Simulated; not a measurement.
The reference is SrTe in the rock salt structure (space group Fm-3m, No. 225; a = 6.607 Å). Axes: x, y, z lie along the cube axes.

Computed with PBEsol, spin-orbit coupling left out.

Base values:

| Item | Result |
|---|---|
| Smallest direct gap | 2.33 eV |
| Valley order | X along ⟨100⟩ 1.57 eV; Γ 2.82 eV |
| Valence-band top at Γ | 0.00, 0.00, 0.00 eV |

Perturbation: uniaxial strain ε_zz = +0.50 %, all other strain components held at zero, atoms relaxed at fixed cell.

**Question.** What happens to the smallest direct gap, stress, valley order and valence-band top at Γ?

**Answer.** The smallest direct gap stays 2.33 eV; the stress (xx, yy, zz, yz, xz, xy; compression positive) amounts to (-0.05, -0.05, -0.42, 0.00, 0.00, 0.00) GPa; the valley order (the lowest conduction-band minima on the path, energy above the VBM, named in the base's zone) becomes X along [100] 1.58 eV; X along [001] 1.58 eV; Γ 2.79 eV (base: X along ⟨100⟩ 1.57 eV; Γ 2.82 eV); the valence-band top at Γ (three highest levels, from the VBM) goes from 0.00, 0.00, 0.00 eV to 0.00, 0.00, -0.01 eV.

With Te present, leaving out spin-orbit coupling can change the band edges. Stability against distortions was not tested.
